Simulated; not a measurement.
The starting structures come from a database of crystals and need not be the phases stable at ambient conditions.

Inside the gap of an insulator the Bloch states are evanescent, with a wavenumber k + iκ along the transport direction.

Data:

```
CELL_PARAMETERS angstrom
      5.68074     0.00000     0.00000
      0.00000    14.22005     0.00000
      0.00000     1.19451     3.94451
ATOMIC_POSITIONS crystal
  Na 0.43272 0.10391 0.14609
  Na 0.56728 0.89609 0.85391
  Na 0.93272 0.39609 0.35391
  Na 0.06728 0.60391 0.64609
  C  0.13086 0.88353 0.36647
  C  0.86914 0.11647 0.63353
  C  0.63086 0.61647 0.13353
  C  0.36914 0.38353 0.86647
  S  0.89476 0.81553 0.43447
  S  0.10524 0.18447 0.56553
  S  0.39476 0.68447 0.06553
  S  0.60524 0.31553 0.93447
  N  0.69477 0.06790 0.68210
  N  0.30523 0.93210 0.31790
  N  0.19477 0.43210 0.81790
  N  0.80523 0.56790 0.18210
```

Space group of this cell: Pnma. The cell is taken as given; by PBEsol its mean pressure is -1.1 GPa.

Transport runs along the normal of the first two printed cell vectors.

The gap is the functional's own, uncorrected, and κ follows it; spin-orbit coupling is left out. Mid-gap values are interpolated between the computed energies.

**Question.** State the band gap and the smallest decay constant κ at mid-gap according to PBEsol.

**Answer.** Gap 4.12 eV on a 6×8×8 mesh; κ = 0.425 1/Å, at the zone centre.
